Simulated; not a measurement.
Spinel CdAl2O4 was calculated with r²SCAN (PAW).

Settings: plane-wave cutoff 560 eV, 8×8×8 k mesh, Fermi–Dirac smearing 0.01 eV, scalar-relativistic PAW data made under PBE.

A third-order Birch–Murnaghan fit to the energies gives V0 = 10.492 Å³/atom, B0 = 196 GPa, B′ = 4.2.

```tsv
V (Å³/atom)	P (GPa)
10.072	?
10.282	?
10.492	-0.01
10.702	?
10.912	?
```

Estimate the withheld pressures from this fit; the answers are the runs' own values.


- 10.072, P (GPa): 8.70
- 10.282, P (GPa): 4.12
- 10.702, P (GPa): -3.72
- 10.912, P (GPa): -7.07

The formula P = (3/2) B0 (x^(7/3) − x^(5/3)) [1 + (3/4)(B′ − 4)(x^(2/3) − 1)] with x = V0/V meets the computed pressures within 0.03 GPa when these rounded values are put in.
